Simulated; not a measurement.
Base system: Ge in the diamond structure (space group Fd-3m, No. 227; a = 5.762 Å). Axes: x, y, z lie along the cube axes.

Calculations: PBE (plane waves to 420 eV, PAW, no spin-orbit coupling).

For the base:

```
Item                Value
---------------  --------
Volume per atom  23.91 Å³
```

Modification: biaxial strain −1.67 %, plane normal [111], relaxed out of plane (Cartesian); in-plane vectors clamped, the third vector and the atoms free.

Q: What happens to the energy relative to the base?

A: The energy grows by 6.3 meV/atom.

Q: What does the calculation give for the volume per atom after the change?

A: The volume per atom decreases by 0.65 Å³ to 23.26 Å³.

No phonon test of stability was made.

The program is a quantum-chemistry and plane-wave code.
